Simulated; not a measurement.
AlN (Fm-3m, No. 225; start mp-1330; another space group than a measured phase of this formula), treated with PBE0 form with 10 % exact exchange (plane waves, PAW).

Numerical settings: plane-wave cutoff 460 eV, 10×10×10 k mesh, Fermi–Dirac smearing 0.01 eV, scalar-relativistic PAW data made under PBE.

The cell is the one relaxed with PBEsol. Conventional cell: a = 4.0453 Å, b = 4.0453 Å, c = 4.0453 Å, α = 90.00°, β = 90.00°, γ = 90.00°.

```xyz
2
Lattice="0.0000 2.0226 2.0226 2.0226 0.0000 2.0226 2.0226 2.0226 0.0000" Properties=species:S:1:pos:R:3 pbc="T T T"
Al     2.0226     2.0226     2.0226
N      0.0000     0.0000     0.0000
```

Task: List the 5 lowest band energies at Γ above −25 eV (eV, relative to the valence band maximum), grouping those that round alike.

Result: At Γ: -18.21, 0.00 (×3), 6.54.

Note: cell and atoms aren't relaxed at this level (pressure 1.6 GPa).

A start named mp-… is a Materials Project structure, which can be a computed phase never made.
